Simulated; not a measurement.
The reference is Zn in the hcp (Mg type) structure (space group P6_3/mmc, No. 194).

```
Zn
1.0
    2.64679     0.00000     0.00000
   -1.32339     2.29218     0.00000
    0.00000     0.00000     4.67938
Zn
2
Direct
  0.33333   0.66667   0.75000
  0.66667   0.33333   0.25000
```

The other end (x = 1) is Cu in the hcp (Mg type) structure (space group P6_3/mmc, No. 194; a model cell, its experimental status unchecked): 11.45 Å³/atom, gap zero; this end may not be an ambient phase.

Method: r2SCAN, no spin-orbit coupling.

Before the change:

The volume per atom comes out as 14.19 Å³.

The change: a fraction x = 0.5 of the Zn sites is given to Cu, ordered in a cell of 8 atoms (starting symmetry Amm2) and fully relaxed.

Starting cell:

```xyz
8
Lattice="0.0000 0.0000 -4.5233 -2.5585 -4.4315 0.0000 -2.5585 4.4315 0.0000" Properties=species:S:1:pos:R:3 pbc="T T T"
Cu    -2.5585    -2.9543    -1.1308
Zn    -3.8378    -0.7386    -1.1308
Cu    -2.5585     1.4772    -1.1308
Cu    -1.2793    -0.7386    -1.1308
Zn    -3.8378     0.7386    -3.3925
Zn    -2.5585    -1.4772    -3.3925
Zn    -1.2793     0.7386    -3.3925
Cu    -2.5585     2.9543    -3.3925
```

### Question
What happens to the mixing energy and volume per atom?

### Answer
The mixing energy is -0.09 eV/atom (to 0.01 eV only: unlike meshes or grids) (against an end that may be hypothetical); the volume per atom drops by 1.729 Å³ (14.19 Å³ → 12.47 Å³).

Each cell is one ordered arrangement of few atoms, which overstates ordering effects compared with a random alloy. No phonon test of stability was made. The final runs are not spin-polarised. This is not the structure that Cu has at room temperature and ambient pressure.
